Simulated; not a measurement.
Band offset of GaAs/ZnSe (001) on ZnSe by the potential line-up, from a (001) superlattice of 6 double layers of GaAs and 6 of ZnSe (both in the zinc blende type), in-plane lattice that of ZnSe; at each interface one plane holds the two anions half and half, in a 2x1 pattern; the cell holds Se12As12Ga12Zn12. Offsets are the edge of ZnSe less that of GaAs.

Methods: PBE (plane waves to 420 eV, PAW); HSE06 (plane waves to 420 eV, PAW). Geometries and values that name no level are of the first. Scalar-relativistic, without spin–orbit coupling; PBE gaps are too small against experiment. Its k-point mesh 4×8×1, Fermi–Dirac width 0.01 eV. HSE06 ran on meshes of its own (5×5×4); its edges and gaps are taken over the mesh and over extra points off it, mostly where PBE has its edges.

```json
[
 {"quantity (eV)": "valence edge over the bulk's mean potential (HSE06)", "GaAs": "1.212", "ZnSe": "0.737"},
 {"quantity (eV)": "conduction edge over the same (HSE06)", "GaAs": "2.240", "ZnSe": "2.991"}
]
```

In the superlattice the mean electrostatic potential energy in ZnSe lies -0.181 eV against that in GaAs (PBE).

Q: Work out the offsets and the type of alignment.

A: Valence: 0.737 − (1.212) + (-0.181) = -0.66 eV. Conduction: 2.991 − (2.240) + (-0.181) = +0.57 eV. The junction is type I (straddling).
